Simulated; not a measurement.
zinc blende GaAs, (001) cell, strained to GaAs -1.0% (held in plane at the lattice of GaAs strained by -1 %): strain -0.97 and -0.97 % in plane, +0.74 % along the normal after relaxing.

```xyz
4
Lattice="4.0235 0.0000 0.0000 0.0000 4.0235 0.0000 0.0000 0.0000 5.7885" Properties=species:S:1:pos:R:3 pbc="T T T"
Ga     0.0000     0.0000     0.0000
As     2.0118     0.0000     1.4471
Ga     2.0118     2.0118     2.8942
As     0.0000     2.0118     4.3413
```

Methods: PBE (plane waves to 420 eV, PAW); r2SCAN (plane waves to 500 eV, PAW); PBE with spin-orbit coupling (plane waves to 420 eV, PAW); HSE06 (plane waves to 420 eV, PAW); HSE06 with spin-orbit coupling (plane waves to 420 eV, PAW). Geometries and values that name no level are of the first. Values not marked SOC have no spin–orbit coupling; PBE gaps are too small against experiment. Its k-point mesh 8×8×6, Fermi–Dirac width 0.01 eV. HSE06 ran on meshes of its own (5×5×4, 4×4×3); its edges and gaps are taken over the mesh and over extra points off it, mostly where PBE has its edges.

All levels ran on one geometry.

```csv
level,mesh,gap (eV),valence edge over the mean potential (eV),conduction edge (eV)
PBE,8×8×6,0.21,1.70,1.91
r2SCAN,8×8×6,0.69,1.45,2.14
HSE06,5×5×4,1.07,1.30,2.37
PBE+SOC,8×8×6,0.11,1.81,1.91
HSE06+SOC,4×4×3,0.98,1.42,2.39
```
